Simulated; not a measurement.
A periodic model of amorphous Al₂₈O₄₅B₂:

```yaml
crystal:
  lattice:
    - [9.38329, 0.00000, 0.00000]
    - [0.00000, 9.38329, 0.00000]
    - [0.00000, 0.00000, 9.38329]
  atoms:
    - { symbol: Al, position: [0.73083, 0.38966, 0.00779] }
    - { symbol: Al, position: [0.63584, 0.16880, 0.77475] }
    - { symbol: Al, position: [0.92005, 0.62746, 0.26976] }
    - { symbol: Al, position: [0.14005, 0.18615, 0.50648] }
    - { symbol: Al, position: [0.10170, 0.31032, 0.02582] }
    - { symbol: Al, position: [0.35137, 0.47682, 0.05827] }
    - { symbol: Al, position: [0.26313, 0.79150, 0.96565] }
    - { symbol: Al, position: [0.26244, 0.02109, 0.21390] }
    - { symbol: Al, position: [0.97232, 0.59860, 0.91734] }
    - { symbol: Al, position: [0.59945, 0.20147, 0.43310] }
    - { symbol: Al, position: [0.72687, 0.63206, 0.67157] }
    - { symbol: Al, position: [0.86235, 0.18140, 0.23046] }
    - { symbol: Al, position: [0.39878, 0.03272, 0.70713] }
    - { symbol: Al, position: [0.58579, 0.69626, 0.98264] }
    - { symbol: Al, position: [0.86833, 0.08084, 0.96137] }
    - { symbol: Al, position: [0.08255, 0.87509, 0.46249] }
    - { symbol: Al, position: [0.44829, 0.68992, 0.65455] }
    - { symbol: Al, position: [0.86891, 0.87555, 0.74636] }
    - { symbol: Al, position: [0.91238, 0.33991, 0.73497] }
    - { symbol: Al, position: [0.41259, 0.18608, 0.02882] }
    - { symbol: Al, position: [0.87313, 0.40160, 0.45268] }
    - { symbol: Al, position: [0.99623, 0.86040, 0.12947] }
    - { symbol: Al, position: [0.62373, 0.85898, 0.48267] }
    - { symbol: Al, position: [0.35675, 0.45337, 0.45956] }
    - { symbol: Al, position: [0.20540, 0.51221, 0.77807] }
    - { symbol: Al, position: [0.59679, 0.57847, 0.34932] }
    - { symbol: Al, position: [0.11572, 0.02587, 0.78967] }
    - { symbol: Al, position: [0.55236, 0.91578, 0.21577] }
    - { symbol: O, position: [0.77628, 0.52545, 0.33349] }
    - { symbol: O, position: [0.02949, 0.48227, 0.75135] }
    - { symbol: O, position: [0.67649, 0.55764, 0.06280] }
    - { symbol: O, position: [0.56875, 0.66007, 0.79552] }
    - { symbol: O, position: [0.60433, 0.86920, 0.04229] }
    - { symbol: O, position: [0.02510, 0.93203, 0.63678] }
    - { symbol: O, position: [0.77756, 0.24587, 0.38256] }
    - { symbol: O, position: [0.38767, 0.60344, 0.33936] }
    - { symbol: O, position: [0.61862, 0.01927, 0.37534] }
    - { symbol: O, position: [0.57971, 0.62949, 0.53520] }
    - { symbol: O, position: [0.63154, 0.76513, 0.31324] }
    - { symbol: O, position: [0.22028, 0.33145, 0.40775] }
    - { symbol: O, position: [0.25229, 0.39275, 0.91282] }
    - { symbol: O, position: [0.76600, 0.81456, 0.59597] }
    - { symbol: O, position: [0.22405, 0.16034, 0.06843] }
    - { symbol: O, position: [0.51943, 0.37562, 0.40504] }
    - { symbol: O, position: [0.32894, 0.53552, 0.63660] }
    - { symbol: O, position: [0.22251, 0.74850, 0.46610] }
    - { symbol: O, position: [0.84565, 0.69438, 0.81374] }
    - { symbol: O, position: [0.23550, 0.12674, 0.65933] }
    - { symbol: O, position: [0.73339, 0.32069, 0.82301] }
    - { symbol: O, position: [0.02726, 0.27452, 0.22880] }
    - { symbol: O, position: [0.18232, 0.87784, 0.11221] }
    - { symbol: O, position: [0.37304, 0.85772, 0.29359] }
    - { symbol: O, position: [0.15437, 0.66645, 0.88026] }
    - { symbol: O, position: [0.47667, 0.12338, 0.86291] }
    - { symbol: O, position: [0.80274, 0.46748, 0.61329] }
    - { symbol: O, position: [0.97201, 0.80314, 0.32719] }
    - { symbol: O, position: [0.97903, 0.26440, 0.56589] }
    - { symbol: O, position: [0.54551, 0.15619, 0.61027] }
    - { symbol: O, position: [0.93471, 0.42602, 0.99831] }
    - { symbol: O, position: [0.19736, 0.44299, 0.16732] }
    - { symbol: O, position: [0.95132, 0.68366, 0.09181] }
    - { symbol: O, position: [0.76220, 0.21383, 0.07326] }
    - { symbol: O, position: [0.01058, 0.19250, 0.86665] }
    - { symbol: O, position: [0.44407, 0.07441, 0.17667] }
    - { symbol: O, position: [0.15246, 0.03968, 0.38048] }
    - { symbol: O, position: [0.39369, 0.66016, 0.02124] }
    - { symbol: O, position: [0.98511, 0.92621, 0.90727] }
    - { symbol: O, position: [0.02903, 0.49390, 0.36083] }
    - { symbol: O, position: [0.90494, 0.01956, 0.14693] }
    - { symbol: O, position: [0.46558, 0.87614, 0.60941] }
    - { symbol: O, position: [0.76382, 0.03324, 0.80477] }
    - { symbol: O, position: [0.28055, 0.92419, 0.83017] }
    - { symbol: O, position: [0.49198, 0.35328, 0.06040] }
    - { symbol: B, position: [0.11823, 0.38996, 0.28777] }
    - { symbol: B, position: [0.32450, 0.74020, 0.36322] }
```

Methods: PBE, scalar-relativistic without spin-orbit coupling; r2SCAN, scalar-relativistic without spin-orbit coupling; HSE06, scalar-relativistic without spin-orbit coupling. Neutral PBE cell, which sets geometry, pressure and energy: sampling: a 2×2×2 Γ-centred mesh; Fermi-Dirac width 0.02 eV; no spin polarisation. Exact exchange is cut at the faces of this 9 Å cell, which leaves hybrid gaps a finite-size error.

A CHGNet melt-quench gave the starting glass, which DFT then relaxed. O atoms were pushed apart under 1.9 Å during the dynamics, to hinder bonds among them. The hot cell started wider than the set density and was brought back towards it in steps. It is the lowest in DFT energy of 2 quenches. It is a model cell: composition and starting density were chosen by hand, and all elements were melted together. No dispersion term was used. Its density started from a set value of 3.01 and ended at 3.01 g/cm³. The quench (nominally 340 K/ps over its main leg) was far faster than any real one, so the model tends to hold more defects than a real film. Values belong to this one cell and scatter from quench to quench. The volume was held where the preparation left it.

Problem. Give the pressure, the energy against reference phases and the spacing of the highest filled and lowest empty levels.

Solution. 
The pressure on a 2×2×2 Γ-centred mesh is 1.82 GPa, the largest force and stress component on that mesh (the relaxation ran on the zone centre alone) comes out as 0.04 eV/Å and 4.0 GPa and the energy relative to corundum + B2O3 (P3_121) (lowest mix at this level among the phases computed, not always the ambient ones) is 0.157 eV/atom. The level gap on a 2×2×2 Γ-centred mesh (PBE) is 3.26 eV and the level gap at the zone centre (PBE) comes out as 3.25 eV. The level gap at the zone centre (r2SCAN) is 3.84 eV and the level gap at the zone centre (HSE06) is 4.91 eV. The distance between the nearest levels spread over more than a fifth of the atoms or a third of the atoms of their main element (six at least) (PBE, zone centre) comes out as 4.17 eV.

Problem. At PBE and the zone centre, how localised are the states just below and above the Fermi level (participation number: the atoms over which a state spreads)?

Solution. The highest filled state is spread over 3.7 atoms' worth, largest on O33, with weights by element (charge in smoothed Voronoi cells) O 0.95, Al 0.05, B 0.00. The lowest empty state is spread over 48.8 atoms' worth, largest on Al17, with weights by element (charge in smoothed Voronoi cells) O 0.58, Al 0.41, B 0.01.

At PBE the levels at the filled edge of the gap are localised (band-tail or defect states), and the nearest spread-out levels lie 4.2 eV apart at the zone centre.

Cut-offs for bonds: Al-Al 2.66 Å, Al-O 2.40 Å, Al-B 2.25 Å, O-O 1.58 Å, O-B 1.80 Å, B-B 1.97 Å. Two cations that share two anions don't count as bonded, nor two that share one unless they lie closer than Al-Al 2.59 Å, Al-B 2.19 Å, B-B 1.80 Å.

Added carriers, by PBE, scalar-relativistic without spin-orbit coupling run with an electronic-structure code on the zone centre alone. Charged cells keep the cell fixed and stand in a uniform background, with no image correction, at a width of 0.01 eV; where the count is odd the moment is locked at 1 μB, unless the neutral cell bore moments. Each starts from the undistorted neutral geometry alone. PBE's self-interaction favours spread-out carriers, so it can miss traps that a hybrid finds.

Problem. What happens at PBE when the cell takes an extra electron and the atoms relax?

Solution. Relaxation lowers the charged cell by 0.19 eV. The largest moves are O45 0.16 Å, Al17 0.16 Å, O32 0.11 Å, O72 0.11 Å. The level that holds the added charge spreads over 10.7 atoms' worth, most on Al17 (weight 0.26): a partly localised carrier. No bond crosses its cut-off with a change of over 0.15 Å (metal-metal contacts aside). Made neutral again at that geometry, the cell lies +0.74 eV from the neutral start.

Problem. What happens at PBE when the cell takes a hole and the atoms relax?

Solution. Relaxation lowers the charged cell by 0.28 eV. The largest moves are O73 0.34 Å, O31 0.24 Å, Al1 0.23 Å, O33 0.21 Å. The level that was emptied spreads over 5.1 atoms' worth, most on O31 (weight 0.27): a localised (trapped) carrier, which neighbours of that atom can share. Bonds broken: Al1-O73. Made neutral again at that geometry, the cell lies +0.46 eV from the neutral start.
